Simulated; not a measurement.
Start from EuO in the rock salt structure (space group Fm-3m, No. 225; ferromagnetic).

```
EuO
1.0
    0.00000     2.52344     2.52344
    2.52344     0.00000     2.52344
    2.52344     2.52344     0.00000
O Eu
1 1
Direct
  0.00000   0.00000   0.00000
  0.50000   0.50000   0.50000
```

Cartesian axes are those of the cell as printed.

All numbers come from r2SCAN (plane waves to 500 eV, PAW, no spin-orbit coupling).

For the base:

- Largest site moment = 6.65 μB
- Shortest interatomic distance = 2.523 Å
- Magnetic state = ferromagnetic
- Band gap = zero

Perturbation: a free-standing slab of 2 layers (4 atoms, 2 a layer) is cut normal to the z axis, with 15 Å of vacuum and the in-plane cell held at bulk.

Task: What happens to the excess energy per area of both faces, largest site moment, shortest interatomic distance, magnetic state and band gap?

Result: The excess energy per area of both faces (slab less bulk energy over the cell's area: twice a surface energy) is 1.17 J/m² (uncertain by up to 0.05 J/m²); the largest site moment decreases by 0.08 μB, from 6.65 μB to 6.57 μB; the shortest interatomic distance shrinks by 0.181 Å to 2.342 Å; the magnetic state stays ferromagnetic; the band gap stays zero.

The magnetic state is the one reached from the starting moments; the real material's order can differ, and small cells can't hold many antiferromagnetic ones. The state of the 4f shell was not checked for lower solutions. The excess energy carries the mismatch between the slab's and the bulk's meshes. No phonon test of stability was made. No Hubbard U is applied, and correlation can decide whether such a compound is a metal.

The program is a first-principles code.
